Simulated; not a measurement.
**HgS, pressure series**

The parent structure is HgS in the zinc blende structure (space group F-43m, No. 216; a = 5.8759 Å).

Cell and atoms are relaxed at each pressure.

Levels (PAW): PBEsol (420 eV, no spin-orbit coupling); r2SCAN (500 eV, without spin-orbit coupling).

Band gaps by level, all at the geometries relaxed with PBEsol:

```json
[
 {"case": "base", "PBEsol": "zero", "r2SCAN": "zero"},
 {"case": "pressure −1 GPa", "PBEsol": "zero", "r2SCAN": "zero"},
 {"case": "pressure 0.9 GPa", "PBEsol": "zero", "r2SCAN": "zero"},
 {"case": "pressure 4.5 GPa", "PBEsol": "zero", "r2SCAN": "zero"},
 {"case": "pressure 9 GPa", "PBEsol": "zero", "r2SCAN": "zero"},
 {"case": "pressure 15 GPa", "PBEsol": "zero", "r2SCAN": "zero"},
 {"case": "pressure 22.5 GPa", "PBEsol": "zero", "r2SCAN": "…"},
 {"case": "pressure 30 GPa", "PBEsol": "zero", "r2SCAN": "…"}
]
```

### Question
Complete the table.

### Answer

- pressure 22.5 GPa, r2SCAN: 0.08 eV
- pressure 30 GPa, r2SCAN: 0.11 eV

Single points use the geometry relaxed with PBEsol. A case with no gap was solved on a k-mesh chosen for an insulator, which is coarse for it. With Hg present, leaving out spin-orbit coupling can change the band edges. Load acts through the strain it causes; cell and atoms are relaxed under it. Whether these cells are dynamically stable was not tested. Tetrahedral semiconductors of this kind turn to denser phases somewhere between about 1 and 50 GPa; those were not computed, so compressed cells here can lie past the real transition. The final runs are not spin-polarised. Gaps under 0.05 eV, about the width of the smearing, are given as zero. A zero or small gap of HgS can be the functional's error rather than a property of the material.
